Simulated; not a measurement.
## A computed series for CsPbCl3: response to strain

Take CsPbCl3 in the cubic perovskite structure (space group Pm-3m, No. 221; a = 5.736 Å) as the base.

Strains are applied to the cell and any free atomic positions relax.

All numbers come from Kohn–Sham DFT with the PBE functional, run with PAW and 420 eV plane waves, no SOC.

| isotropic strain (%) | band gap (eV) |
|---|---|
| 0 | 2.21 |
| 0.6 | 2.27 |
| 1.2 | ? |
| 1.8 | 2.38 |
| 2.4 | 2.43 |
| 3 | 2.48 |

Problem. Fit E_g = E₀ + Dε (ε in %) to the rows shown and predict the withheld row.

Solution. Least squares on the printed values gives E₀ = 2.21 eV, D = 89.9 meV per % of strain (largest residual 0.00 eV); this predicts 2.32 eV, and the run gives 2.33 eV, in agreement.

With Pb present, leaving out spin-orbit coupling can change the band edges. Stability against distortions was not tested. Many cubic perovskites are stable only at high temperature; tilts and polar distortions were not tested. This is not the structure that CsPbCl3 has at room temperature and ambient pressure.
